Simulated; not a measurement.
## How the formation enthalpy of YSi (model structure, started from the TiAs type, P6₃/mmc, No. 194, 8 atoms in the cell) moves with the method

No measured value is used here.

```tsv
level (code)	value (eV/atom)
PBE	…
PBEsol	-0.450
PBE-D3(BJ)	-0.450
```

Q: What belongs in the gaps?

A: 
- PBE, value (eV/atom): -0.424

Each level is taken at its own relaxed cell. The program's density-functional and Hartree–Fock values are scalar-relativistic unless marked +SOC, with PAW data made under PBE.

A model structure was made by putting elements into a prototype or built by hand; it is no filed structure, need not be a known phase, and can be a saddle point held by its symmetry.
